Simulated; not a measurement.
# Carrier doping in La2O3

Consider La2O3 (space group P-3m1, No. 164; a = 3.940 Å, c = 6.188 Å).

Carriers are added at fixed cell with a uniform background, and the atoms are then relaxed; all runs are without spin polarisation, so a magnetic state of the holes was not tried; the Fermi–Dirac width is that of 300 K.

Calculations: Kohn–Sham DFT with the PBE functional, run with PAW and 420 eV plane waves, spin-orbit coupling left out, earlier PAW set.

Candidates:
(a) holes 3.0×10^21 cm⁻³
(b) electrons 3.0×10^21 cm⁻³
(c) holes 5.0×10^21 cm⁻³

Before the change:

- Gap between the host's bands: 3.83 eV

Question: Order them by gap between the host's bands, lowest first.

Answer: (b) electrons 3.0×10^21 cm⁻³ (3.83 eV), (a) holes 3.0×10^21 cm⁻³ (3.99 eV), (c) holes 5.0×10^21 cm⁻³ (4.08 eV)

Carriers are added with a uniform compensating background; total energy and stress of such cells depend on the potential's zero and are not compared; many-body gap narrowing is missing at this level. No phonon test of stability was made.
